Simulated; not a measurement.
A structure of (AlN)7/(TiN)1 rock salt (001) superlattice on AlN (AlN held in this type, which need not be the stable form) off equilibrium:

```yaml
crystal:
  lattice:
    - [2.87831, 0.00000, 0.00000]
    - [0.00000, 2.87831, 0.00000]
    - [0.00000, 0.00000, 16.43511]
  atoms:
    - { symbol: Al, position: [0.00000, 0.00000, 0.00000] }
    - { symbol: N, position: [0.50000, 0.50000, 0.00000] }
    - { symbol: Al, position: [0.50000, 0.50000, 0.12384] }
    - { symbol: N, position: [0.00000, 0.00000, 0.12384] }
    - { symbol: Al, position: [0.00000, 0.00000, 0.24767] }
    - { symbol: N, position: [0.50000, 0.50000, 0.24767] }
    - { symbol: Al, position: [0.50000, 0.50000, 0.37151] }
    - { symbol: N, position: [0.00000, 0.00000, 0.37151] }
    - { symbol: Al, position: [0.00000, 0.00000, 0.49534] }
    - { symbol: N, position: [0.50000, 0.50000, 0.49534] }
    - { symbol: Al, position: [0.50000, 0.50000, 0.61918] }
    - { symbol: N, position: [0.00000, 0.00000, 0.61918] }
    - { symbol: Al, position: [0.00000, 0.00000, 0.74302] }
    - { symbol: N, position: [0.50000, 0.50000, 0.74302] }
    - { symbol: Ti, position: [0.50000, 0.50000, 0.87151] }
    - { symbol: N, position: [0.00000, 0.00000, 0.87151] }
```

All values below come from PBE (plane waves to 420 eV, PAW). Spin–orbit coupling is left out; the runs are not spin-polarised. Its k-point mesh 13×13×3, Fermi–Dirac width 0.05 eV.

What forces act on the atoms (eV/Å, in the order given), and what is the pressure?


```
atom     Fx     Fy      Fz
----  -----  -----  ------
Al1   0.000  0.000  -0.158
N2    0.000  0.000   0.805
Al3   0.000  0.000  -0.002
N4    0.000  0.000   0.009
Al5   0.000  0.000   0.005
N6    0.000  0.000   0.001
Al7   0.000  0.000   0.000
N8    0.000  0.000   0.000
Al9   0.000  0.000  -0.005
N10   0.000  0.000  -0.001
Al11  0.000  0.000   0.002
N12   0.000  0.000  -0.009
Al13  0.000  0.000   0.158
N14   0.000  0.000  -0.805
Ti15  0.000  0.000   0.000
N16   0.000  0.000   0.000
```

Pressure: 3.57 GPa.
